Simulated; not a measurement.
Starting structure for the (332) surface of bcc Mo in its 1x1 cell, outermost plane spacing 0.67 Å in the ideal cut.

```xyz
16
Lattice="4.4701 0.0000 0.0000 0.0000 5.2416 0.0000 0.0000 0.0000 26.5000" Properties=species:S:1:pos:R:3 pbc="T T T"
Mo     2.2350     1.4295     8.1958
Mo     0.0000     2.8591     8.8697
Mo     2.2350     4.2886     9.5436
Mo     0.0000     0.4765    10.2175
Mo     2.2350     1.9060    10.8914
Mo     0.0000     3.3356    11.5653
Mo     2.2350     4.7651    12.2392
Mo     0.0000     0.9530    12.9131
Mo     2.2350     2.3826    13.5869
Mo     0.0000     3.8121    14.2608
Mo     2.2350     0.0000    14.9347
Mo     0.0000     1.4295    15.6086
Mo     2.2350     2.8591    16.2825
Mo     0.0000     4.2886    16.9564
Mo     2.2350     0.4765    17.6303
Mo     0.0000     1.9060    18.3042
```

Computed with PBE (plane waves to 420 eV, PAW).

Model: 16-atom slab, 10.1 Å thick at the start (thin: gaps and levels are the slab's own), 9x7x1 mesh, Fermi-Dirac 0.1 eV, dipole correction, all atoms relaxed; symmetry of the start imposed; no spin, no spin-orbit, no U.

Q: Which atoms move most when this structure relaxes, how far, and what energy is gained?

A: the energy falls by 0.94 eV. Moves over a fifth of the largest (Å, atoms counted from 1):

```json
[
 {"atom": "Mo1", "Δx": "0.00", "Δy": "0.08", "Δz": "0.25"},
 {"atom": "Mo16", "Δx": "0.00", "Δy": "-0.08", "Δz": "-0.25"},
 {"atom": "Mo2", "Δx": "0.00", "Δy": "-0.01", "Δz": "0.15"},
 {"atom": "Mo15", "Δx": "0.00", "Δy": "0.01", "Δz": "-0.15"},
 {"atom": "Mo4", "Δx": "0.00", "Δy": "-0.03", "Δz": "-0.07"},
 {"atom": "Mo13", "Δx": "0.00", "Δy": "0.03", "Δz": "0.07"},
 {"atom": "Mo3", "Δx": "0.00", "Δy": "0.05", "Δz": "0.05"},
 {"atom": "Mo14", "Δx": "0.00", "Δy": "-0.05", "Δz": "-0.05"}
]
```

Path of the relaxation:

| step | E − E_final (eV) | largest force component (eV/Å) |
|---|---|---|
| 1 | 0.944 | 2.214 |
| 2 | 0.087 | 0.409 |
| 3 | 0.020 | 0.185 |
| 4 | 0.001 | 0.046 |
| 5 | 0.000 | 0.017 |
